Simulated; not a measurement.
**Response to strain in MgSe**

Start from MgSe in the rock salt structure (space group Fm-3m, No. 225; a = 5.391 Å). Axes: x, y, z lie along the cube axes.

Strains are applied to the cell and any free atomic positions relax.

The values are results of LDA, spin-orbit coupling left out, not measurements.

```tsv
variant	smallest direct gap	shortest interatomic distance	band gap
base	2.60 eV	2.696 Å	1.72 eV
uniaxial strain ε_zz = −3.00 %	[?]	[?]	[?]
uniaxial strain ε_zz = −2.50 %	2.74 eV	2.628 Å	1.64 eV
uniaxial strain ε_zz = −2.00 %	2.71 eV	2.642 Å	1.65 eV
uniaxial strain ε_zz = −1.50 %	2.68 eV	2.655 Å	1.67 eV
uniaxial strain ε_zz = −0.50 %	2.63 eV	2.682 Å	1.70 eV
uniaxial strain ε_zz = +0.50 %	2.55 eV	2.696 Å	1.68 eV
uniaxial strain ε_zz = +1.00 %	2.50 eV	2.696 Å	1.65 eV
uniaxial strain ε_zz = +2.00 %	2.40 eV	2.696 Å	1.59 eV
uniaxial strain ε_zz = +3.00 %	2.31 eV	2.696 Å	1.54 eV
```

Question: Fill in the withheld entries from the trend.

Answer: 
- uniaxial strain ε_zz = −3.00 %, smallest direct gap: 2.77 eV
- uniaxial strain ε_zz = −3.00 %, shortest interatomic distance: 2.615 Å
- uniaxial strain ε_zz = −3.00 %, band gap: 1.62 eV

Stability against distortions was not tested.
